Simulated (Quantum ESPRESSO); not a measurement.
Quantum ESPRESSO run on BaC₂ (C2/c, 6 atoms in the cell): self-consistent single point

Method of the run: PBEsol, GBRV 1.5 ultrasoft (PBESOL) pseudopotentials (plane waves; Quantum ESPRESSO 7.5).

Input:

```fortran
&control
    calculation = 'scf'
    prefix = 'bac2'
    outdir = './tmp/'
    pseudo_dir = './'
    tprnfor = .true.
    tstress = .true.
/
&system
    ibrav = 0
    nat = 6
    ntyp = 2
    ecutwfc = 40
    ecutrho = 200
    occupations = 'smearing'
    smearing = 'fd'
    degauss = 0.0036749
/
&electrons
    conv_thr = 1.0d-10
    mixing_beta = 0.5
/
ATOMIC_SPECIES
Ba   137.3270  ba_pbesol_v1.uspp.F.UPF
C     12.0110  c_pbesol_v1.2.uspp.F.UPF
ATOMIC_POSITIONS angstrom
Ba    3.065139500   -1.460462476    1.928473250
Ba    1.645562500    1.460462476    5.785419750
C     4.319096213    0.723381127    3.436770748
C     0.391605787   -0.723381127    4.277122252
C     1.811182787    0.723381127    0.420175752
C     2.899519213   -0.723381127    7.293717248
K_POINTS automatic
5 5 3  0 0 0
CELL_PARAMETERS angstrom
   3.774928000    -2.353990000     0.000000000
   3.774928000     2.353990000     0.000000000
  -2.839154000     0.000000000     7.713893000
```

Output (repeated stretches shortened):

```
     Message from routine setup:
     using ibrav=0 with symmetry is DISCOURAGED, use correct ibrav instead
     G-vector sticks info
     --------------------
     sticks:   dense  smooth     PW     G-vecs:    dense   smooth      PW
     Sum        1001     797    239                44129    31531    5137

     bravais-lattice index     =            0
     lattice parameter (alat)  =       8.4069  a.u.
     unit-cell volume          =     925.1529 (a.u.)^3
     number of atoms/cell      =            6
     number of atomic types    =            2
     number of electrons       =        36.00
     number of Kohn-Sham states=           22
     kinetic-energy cutoff     =      40.0000  Ry
     charge density cutoff     =     200.0000  Ry
     scf convergence threshold =      1.0E-10
     mixing beta               =       0.5000
     number of iterations used =            8  plain     mixing
     Exchange-correlation= SLA  PW   PSX  PSC
                           (   1   4  10   8   0   0   0)

     crystal axes: (cart. coord. in units of alat)
               a(1) = (   0.848537  -0.529136   0.000000 )
               a(2) = (   0.848537   0.529136   0.000000 )
               a(3) = (  -0.638192   0.000000   1.733947 )

     reciprocal axes: (cart. coord. in units 2 pi/alat)
               b(1) = (  0.589249 -0.944938  0.216877 )
               b(2) = (  0.589249  0.944938  0.216877 )
               b(3) = ( -0.000000  0.000000  0.576719 )

     ./ba_pbesol_v1.uspp.F.UPF
     Pseudo is Ultrasoft + core correction, Zval = 10.0
     Using radial grid of  907 points,  7 beta functions with:
     Q(r) pseudized with  6 coefficients,  rinner =    1.700   1.700   1.700
                                                       1.700   1.700   1.700
                                                       1.700

     ./c_pbesol_v1.2.uspp.F.UPF
     Pseudo is Ultrasoft + core correction, Zval =  4.0
     Using radial grid of  721 points,  4 beta functions with:
     Q(r) pseudized with  8 coefficients,  rinner =    1.100   1.100   1.100

     atomic species   valence    mass     pseudopotential
     Ba               10.00   137.32700     Ba( 1.00)
     C                 4.00    12.01100     C ( 1.00)

      4 Sym. Ops., with inversion, found ( 2 have fractional translation)

   Cartesian axes

     site n.     atom                  positions (alat units)
         1        Ba     tau(   1) = (   0.6889894  -0.3282862   0.4334868  )
         2        Ba     tau(   2) = (   0.3698935   0.3282862   1.3004605  )
         3        C      tau(   3) = (   0.9708568   0.1626033   0.7725255  )
         4        C      tau(   4) = (   0.0880261  -0.1626033   0.9614218  )
         5        C      tau(   5) = (   0.4071220   0.1626033   0.0944481  )
         6        C      tau(   6) = (   0.6517609  -0.1626033   1.6394992  )

     number of k points=    24  Fermi-Dirac smearing, width (Ry)=  0.0037
                       cart. coord. in units 2pi/alat
        k(    1) = (   0.0000000   0.0000000   0.0000000), wk =   0.0266667
        k(    2) = (   0.0000000   0.0000000   0.1922396), wk =   0.0533333
        k(    3) = (   0.1178499   0.1889875   0.0433755), wk =   0.1066667
   [... 21 lines left out ...]

     Dense  grid:    44129 G-vectors     FFT dimensions: (  40,  40,  72)

     Smooth grid:    31531 G-vectors     FFT dimensions: (  36,  36,  64)

     Initial potential from superposition of free atoms

     starting charge      35.9722, renormalised to      36.0000

     negative rho (up, down):  1.941E-01 0.000E+00

     Self-consistent Calculation

     iteration #  1     ecut=    40.00 Ry     beta= 0.50
     Davidson diagonalization with overlap
     ethr =  1.00E-02,  avg # of iterations =  2.0

     negative rho (up, down):  1.888E-01 0.000E+00

     total energy              =    -185.85223269 Ry
     estimated scf accuracy    <       1.31858736 Ry

     iteration #  2     ecut=    40.00 Ry     beta= 0.50
     Davidson diagonalization with overlap
     ethr =  3.66E-03,  avg # of iterations =  2.0

     negative rho (up, down):  1.867E-01 0.000E+00

     total energy              =    -186.16193895 Ry
     estimated scf accuracy    <       0.05674191 Ry

     iteration #  3     ecut=    40.00 Ry     beta= 0.50
     Davidson diagonalization with overlap
     ethr =  1.58E-04,  avg # of iterations =  5.9

     negative rho (up, down):  1.827E-01 0.000E+00

     total energy              =    -186.16565595 Ry
     estimated scf accuracy    <       0.01075099 Ry

   [... 7 blocks of this kind left out ...]

     iteration # 11     ecut=    40.00 Ry     beta= 0.50
     Davidson diagonalization with overlap
     ethr =  1.31E-12,  avg # of iterations =  3.8

     negative rho (up, down):  1.815E-01 0.000E+00

     total energy              =    -186.16784969 Ry
     estimated scf accuracy    <          6.9E-10 Ry

     iteration # 12     ecut=    40.00 Ry     beta= 0.50
     Davidson diagonalization with overlap
     ethr =  1.31E-12,  avg # of iterations =  2.9

     negative rho (up, down):  1.815E-01 0.000E+00

     End of self-consistent calculation

          k = 0.0000 0.0000 0.0000 (  3943 PWs)   bands (ev):

   -20.9826 -20.9483  -7.9193  -7.3458  -6.1014  -6.0672  -6.0342  -6.0244
    -5.9854  -5.6324   1.3086   1.9580   3.1916   3.3117   3.5426   3.5695
     3.9115   4.4960   7.4432   8.3491   8.7153   9.2364

          k = 0.0000 0.0000 0.1922 (  3952 PWs)   bands (ev):

   -20.9741 -20.9569  -7.7997  -7.5205  -6.0770  -6.0750  -6.0084  -6.0082
    -5.9071  -5.7143   1.4831   1.8348   2.9955   3.1837   3.4050   3.7043
     4.1554   4.5251   7.6848   8.3686   8.7149   8.9265

   [... 22 blocks of this kind left out ...]

     the Fermi energy is     5.7858 ev

!    total energy              =    -186.16784969 Ry
     estimated scf accuracy    <          7.2E-11 Ry
     smearing contrib. (-TS)   =      -0.00000000 Ry
     internal energy E=F+TS    =    -186.16784969 Ry

     The total energy is F=E-TS. E is the sum of the following terms:
     one-electron contribution =     -22.59312248 Ry
     hartree contribution      =      25.84273753 Ry
     xc contribution           =     -69.17283297 Ry
     ewald contribution        =    -120.24463178 Ry

     convergence has been achieved in  12 iterations

     negative rho (up, down):  1.815E-01 0.000E+00

     Forces acting on atoms (cartesian axes, Ry/au):

     atom    1 type  1   force =     0.00000000   -0.00109058    0.00000000
     atom    2 type  1   force =     0.00000000    0.00109058    0.00000000
     atom    3 type  2   force =     0.00818021   -0.04341204   -0.04007035
     atom    4 type  2   force =    -0.00818021    0.04341204    0.04007035
     atom    5 type  2   force =    -0.00818021   -0.04341204    0.04007035
     atom    6 type  2   force =     0.00818021    0.04341204   -0.04007035

     Total force =     0.119294     Total SCF correction =     0.000008

     negative rho (up, down):  1.815E-01 0.000E+00
          total   stress  (Ry/bohr**3)                   (kbar)     P=        9.03
  -0.00003610  -0.00000000  -0.00002331           -5.31       -0.00       -3.43
   0.00000000   0.00012363   0.00000000            0.00       18.19        0.00
  -0.00002331  -0.00000000   0.00009668           -3.43       -0.00       14.22

   JOB DONE.
```

The run converged in 12 iterations.

The starting cell comes from a database of computed structures (which also holds hypothetical and non-ambient phases and stackings), without a prior relaxation at this level. Its lattice was rescaled by a random factor within 2.5 % of one. Forces in this geometry exceed 1 eV/Å.

Cost on one core of a shared machine: roughly 70 s.
